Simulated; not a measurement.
Consider AgCl in the rock salt structure (space group Fm-3m, No. 225; a = 5.611 Å). Axes: x, y, z lie along the cube axes.

Computed with an electronic-structure code, PBE, PAW, cutoff 420 eV, spin-orbit coupling left out.

Before the change:

The pressure is 0.00 GPa, the band gap is 0.92 eV and the smallest direct gap is 2.88 eV. The electron mass is 0.27 mₑ (at Γ).

Modification: compressive biaxial strain of 0.42 % in the plane normal to [111], as in epitaxy on a mismatched substrate; the out-of-plane cell vector and the atoms relax.

Problem. Predict the new pressure.

Solution. The pressure (mean of the normal stresses, compression positive) goes from zero to 0.09 GPa.

Problem. Estimate the effect on the out-of-plane strain.

Solution. The out-of-plane strain comes out as +0.63 %.

Problem. Estimate the effect on the band gap.

Solution. The band gap shrinks by 0.01 eV (0.92 eV → 0.91 eV).

Problem. Predict the new smallest direct gap.

Solution. The smallest direct gap increases by 0.011 eV to 2.90 eV.

Problem. What does the calculation give for the electron mass after the change?

Solution. The electron mass is still 0.27 mₑ (at Γ).

Effective masses come from finite differences of ±0.01 Å⁻¹. Stability against distortions was not tested.
